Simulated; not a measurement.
# InP: element substitutions

Consider InP in the zinc blende structure (space group F-43m, No. 216; a = 5.8782 Å).

Each row replaces one element on all its sites; cell and atoms are relaxed.

Levels (PAW): PBEsol (420 eV, scalar-relativistic without spin-orbit coupling); r2SCAN (500 eV, no spin-orbit coupling).

Band gaps by level, all at the geometries relaxed with PBEsol:

```
case      PBEsol   r2SCAN
-------  -------  -------
base     0.57 eV  1.11 eV
In → Be     zero     zero
P → Bi      zero     zero
P → As      zero  0.14 eV
```

Single points use the geometry relaxed with PBEsol. Spin-orbit coupling, missing from the scalar runs, matters with Bi, and in InAs it can take away most of a gap as small as 0.14 eV. Stability against distortions was not tested. As relaxed here, BeP is a hypothetical phase, not in the database extracts checked. InBi is run here in a hypothetical zinc blende form; the real compound is tetragonal. The final runs are not spin-polarised. An odd electron count without spin: BeP. The zero or small gap of InAs can change with the level of theory.
